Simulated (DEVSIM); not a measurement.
Structure: Mo/ZrO2/SiO2/n-Si capacitor, at 300 K.

```
layer (left to right)  material  thickness (nm)  Nd (cm⁻³)
---------------------  --------  --------------  ---------
1                          ZrO2            2.80          -
2                          SiO2           0.740          -
3                            Si            5200     1.2e16
```

Metal gate on the left, work function 4.6 eV. Fixed charge at the semiconductor interface 1.1e10 cm⁻² (in units of +e); no interface traps.

This is a model device: material constants are rounded textbook-type values typed into the input, and sizes, dopings and lifetimes were drawn at random. Values at 300 K.

```
parameter      ZrO2  SiO2       Si
-------------  ----  ----  -------
gap (eV)        5.7     9    1.124
affinity (eV)   2.6   0.9     4.05
permittivity     25   3.9     11.7
Nc (cm⁻³)         -     -  2.86e19
Nv (cm⁻³)         -     -   3.1e19
```

DEVSIM, 1D Poisson equation in equilibrium, Boltzmann statistics, complete ionisation; no quantum confinement or tunnelling. Metal contacts follow the ideal Schottky-Mott rule: no Fermi-level pinning, no interface dipoles.

The substrate doping was swept, all else fixed.

| substrate doping (cm^-3) | flat-band voltage (V) | minimum of the low-frequency capacitance (μF/cm²) | threshold voltage (band bending 2φF) (V) |
|---|---|---|---|
| 6e14 | 0.27 | 0.0108 | -0.30 |
| 1.2e15 | 0.29 | (withheld) | (withheld) |
| 2.4e15 | 0.31 | 0.0205 | -0.34 |
| 6e15 | 0.33 | 0.0309 | -0.37 |
| 1.2e16 | 0.35 | 0.0413 | -0.39 |
| 2.4e16 | 0.37 | 0.0565 | -0.42 |

Task: Fill in the missing entries.

Result: 
- 1.2e15, minimum of the low-frequency capacitance (μF/cm²): 0.0148
- 1.2e15, threshold voltage (band bending 2φF) (V): -0.32
